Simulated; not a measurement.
Fluorite NiSi2, treated with PBEsol (PAW).

Numerical settings: plane-wave cutoff 520 eV, 20×20×20 k mesh, Fermi–Dirac smearing of 0.072 eV width, no spin polarisation, scalar-relativistic PAW data made under PBE.

Computed at the level's own relaxed cell.

Hill averages of the elastic tensor: K = 159.2 GPa, G = 52.0 GPa. Volume 13.052 Å³/atom, mean atomic mass 38.288 u.

Task: Work out the density, the sound velocities of a polycrystal and the elastic Debye temperature, and Pugh's ratio at this level.

Result: ρ = 1.66054 × 38.288/13.052 = 4.871 g/cm³. v_l = √[(K + 4G/3)/ρ] = 6.850 km/s and v_t = √(G/ρ) = 3.267 km/s. The mean follows from 3/v_m³ = 1/v_l³ + 2/v_t³: v_m = 3.675 km/s. Θ_D = (ħ/k_B) v_m (6π²/V)^(1/3) = 76.38 K Å s/km × 3.675 × 1.6555 Å⁻¹ = 465 K, counting all atoms of the cell. K/G = 3.06, to be set beside Pugh's rough bound of 1.75 between brittle and ductile metals.

The program is an electronic-structure code.
